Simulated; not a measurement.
Be2C (antifluorite type), cell Be64C32, begun in the crystal structure [in the run: it stayed crystalline; mean temperature 1758 K (target 1720 K); density 2.27 g/cm³, volume +8 % from the start crystal's; mean pressure 1.2 GPa against a target of 0], 1720 K. 24 frames were taken from MD with PBE and computed both with PBE and with the machine-learned potential CHGNet 0.3.0 (ASE).

- plane-wave cutoff: 420 eV
- k-points: Γ only
- Fermi-Dirac width: 0.148 eV
- spin: not polarised; no spin-orbit coupling

Preparation at the same level, by Langevin dynamics: warm 0.04 ps from 3440 K down to 1720 K; settle 1.50 ps at 1720 K, volume free; hold 0.25 ps at 1720 K. The cell wasn't fully relaxed to the target pressure: the run's mean is 1.2 GPa. A crystal that survives a few picoseconds in a small periodic cell needn't be the stable phase at this temperature. On the run's last frame a denser k-mesh moved the forces by 0.070 eV/Å rms, the static pressure by -0.54 GPa and the free energy by -33 meV/atom, which is about how far such values are converged. Warnings of the run: stress scf threshold loose, symmetry auto disabled.

Task: Is the potential accurate for this state? Give its errors.

Result: 
```yaml
rms force component in DFT: 1.42 eV/Å
rms force difference, CHGNet less DFT: 0.607 eV/Å
relative_force_difference: 43 %
slope of CHGNet against DFT forces: 0.60
rms_difference_of_relative_energies: 6.2 meV/atom
spread of DFT energies over the frames: 11.8 meV/atom
static pressure, CHGNet less DFT: -5.68 GPa
force_difference_by_element: Be 0.576, C 0.664 eV/Å
```
Forces are off by 43 % of their rms size; a slope under 1 means that the potential is too soft. The potential was trained on another code's PBE and PBE+U relaxation paths of database crystals (MPtrj), so part of the difference is that of settings: a denser k-mesh moves the DFT forces of one frame by 0.070 eV/Å rms and its pressure by -0.54 GPa.
